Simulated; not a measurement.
For MgB2 in space group P6/mmm (No. 191) at 600 K, the quasi-harmonic free energy with the program, PBEsol functional, plane-wave PAW gives a volume expansion coefficient α_V = 37.51 × 10⁻⁶ K⁻¹, an isothermal bulk modulus B_T = 133.1 GPa, a molar volume V_m = 17.557 cm³/mol and C_V = 67.55 J/(mol K).

Q: Work out the Grüneisen parameter, C_P and the adiabatic bulk modulus.

A: γ = α_V B_T V_m / C_V = 1.30. C_P − C_V = α_V² B_T V_m T = 1.97 J/(mol K), so C_P = 69.53 J/(mol K). B_S = B_T C_P/C_V = B_T (1 + α_V γ T) = 137.0 GPa.
